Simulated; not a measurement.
A hypothetical phase is included: elements placed on a structure type, which no database files for this compound.

# Evanescent states of layered BN (P6_3/mmc, flat honeycomb sheets stacked with boron over boron, 8 atoms a cell, 9.1 Å³ an atom) across the layers, along the normal of the hexagonal (001) plane

Method: r2SCAN (plane waves, PAW).

The gap is the functional's own, uncorrected, and κ follows it; spin-orbit coupling is left out. Mid-gap means the computed energy nearest the middle.

Energies count from the valence-band top; κ is the least over a 12×8 mesh across the current.

```csv
E (eV),κ (1/Å),where
0.10,0.368,off Γ
0.30,0.459,Γ
0.50,0.458,Γ
0.70,0.456,Γ
0.90,0.453,Γ
1.10,0.450,Γ
1.30,0.445,Γ
1.50,0.441,Γ
1.70,0.435,Γ
1.90,0.429,Γ
2.10,0.422,Γ
2.30,0.415,Γ
2.50,0.407,Γ
2.70,0.398,Γ
2.90,0.388,Γ
3.10,0.377,Γ
3.30,0.365,Γ
3.50,0.352,Γ
3.70,0.306,off Γ
3.90,0.238,off Γ
4.10,0.136,off Γ
```

**Question.** How thick must the barrier be to attenuate the transmission by 10^4 when the electrodes' Fermi level lies at 3.30 eV, and what attenuation does that film give at 1.50 eV?

**Answer.** d = 4 ln 10 / (2 × 0.365) = 12.6 Å. At 1.50 eV it gives 4 × 0.441/0.365 = 4.8 decades.
